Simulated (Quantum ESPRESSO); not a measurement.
A user runs Quantum ESPRESSO on Mg2Si3 (C2/m, 10 atoms in the cell) and asks whether the run is sound. The aim is a self-consistent single point with DFT, PBEsol, plane waves, GBRV 1.5 ultrasoft (PBESOL) pseudopotentials.

Cell that was meant: a = 5.4816 Å, b = 5.4816 Å, c = 8.9904 Å, α = 114.27°, β = 114.27°, γ = 47.22°.

Part of the input:

```fortran
  ibrav = 0
  nat = 10
  ntyp = 2
  ecutwfc = 20
  ecutrho = 100
  occupations = 'smearing'
  smearing = 'marzari-vanderbilt'
  degauss = 0.0073499
```

Output, abridged:

```
     Message from routine setup:
     using ibrav=0 with symmetry is DISCOURAGED, use correct ibrav instead
     G-vector sticks info
   [... lines left out ...]
        k(    1) = (   0.0000000   0.0000000   0.0000000), wk =   0.0266667
        k(    2) = (   0.0000000   0.0000000   0.2274090), wk =   0.0533333
        k(    3) = (   0.1091344   0.2496939   0.0547842), wk =   0.1066667
   [... 21 lines left out ...]

     Dense  grid:    20193 G-vectors     FFT dimensions: (  36,  36,  60)

     Smooth grid:    14451 G-vectors     FFT dimensions: (  30,  30,  50)

     Initial potential from superposition of free atoms

     starting charge      62.7952, renormalised to      64.0000
     Self-consistent Calculation

     iteration #  1     ecut=    20.00 Ry     beta= 0.30

     total energy              =    -556.02411489 Ry
     estimated scf accuracy    <       1.12348876 Ry

     iteration #  2     ecut=    20.00 Ry     beta= 0.30

     total energy              =    -555.92280963 Ry
     estimated scf accuracy    <       0.27901671 Ry

     iteration #  3     ecut=    20.00 Ry     beta= 0.30

     total energy              =    -555.96705106 Ry
     estimated scf accuracy    <       0.02125014 Ry

   [... 7 blocks of this kind left out ...]

     iteration # 11     ecut=    20.00 Ry     beta= 0.30

     total energy              =    -555.96934913 Ry
     estimated scf accuracy    <       0.00000002 Ry

     iteration # 12     ecut=    20.00 Ry     beta= 0.30
     End of self-consistent calculation

     the Fermi energy is     7.8695 ev

!    total energy              =    -555.96934913 Ry
     estimated scf accuracy    <          5.5E-09 Ry
     smearing contrib. (-TS)   =      -0.00001173 Ry
     internal energy E=F+TS    =    -555.96933741 Ry

     convergence has been achieved in  12 iterations

     Forces acting on atoms (cartesian axes, Ry/au):

     atom    1 type  1   force =     0.00245608    0.00000000   -0.00010807
     atom    2 type  1   force =    -0.00245608    0.00000000    0.00010807
     atom    3 type  1   force =    -0.00067672    0.00000000   -0.00520457
     atom    4 type  1   force =     0.00067672    0.00000000    0.00520457
   [... lines left out ...]

     Total force =     0.040239     Total SCF correction =     0.000222

          total   stress  (Ry/bohr**3)                   (kbar)     P=    -1038.06
  -0.00701662   0.00000000  -0.00005303        -1032.18        0.00       -7.80
   0.00000000  -0.00707543   0.00000000            0.00    -1040.83        0.00
  -0.00005303   0.00000000  -0.00707781           -7.80        0.00    -1041.18

   JOB DONE.
```

### Question
Can these results be used? Check the input.

### Answer
The run is not sound. The fault is an energy in the wrong unit. A bare number is read in the key's own unit, and eV, Ry (13.6 eV) and Ha (27.2 eV) lie far apart, so the setting ends up far from the one that was meant. To fix it, convert the value to the unit that the key expects. The run converged in 12 iterations without an error; against the sound input the free energy rises by 2.48 eV/atom, the pressure goes from -1.09 to -103.8 GPa and the largest force hardly changes (0.521 to 0.525 eV/Å).

The sound input it was made from differs as follows (other fixes are possible):
```diff
-  ecutwfc = 20
-  ecutrho = 100
+  ecutwfc = 40
+  ecutrho = 200
```

With that input, the run converged in 12 iterations: free energy E − TS -7589.1484 eV; Fermi level (on the code's own zero) 7.86 eV; pressure -1.09 GPa; largest force (vector length) 0.521 eV/Å (DFT, PBEsol, plane waves, GBRV 1.5 ultrasoft (PBESOL) pseudopotentials).

On the sound input: the starting cell comes from a database of computed structures (which also holds hypothetical and non-ambient phases and stackings), without a prior relaxation at this level.
